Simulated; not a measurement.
**WSi2 (model structure, started from the fluorite type, Fm-3m, No. 225, 3 atoms in the cell): properties by level of theory**

```csv
level (code),lattice parameter a (Å),cohesive energy (eV/atom)
PBE,(withheld),(withheld)
PBEsol,(withheld),(withheld)
PBE-D3(BJ),5.828,(withheld)
r²SCAN+rVV10,5.841,5.40
```

Task: What belongs in the gaps?

Result: 
- PBE, lattice parameter a (Å): 5.892
- PBE, cohesive energy (eV/atom): 5.32
- PBEsol, lattice parameter a (Å): 5.834
- PBEsol, cohesive energy (eV/atom): 5.88
- PBE-D3(BJ), cohesive energy (eV/atom): 5.78

The program's density-functional and Hartree–Fock values are scalar-relativistic unless marked +SOC, with PAW data made under PBE.

Free atoms are spin-polarised, in the lowest state found; at levels without +SOC their spin–orbit coupling is left out.

The computed numbers hold no vibrational or temperature effects.

A model structure was made by putting elements into a prototype or built by hand; it is no filed structure, need not be a known phase, and can be a saddle point held by its symmetry.
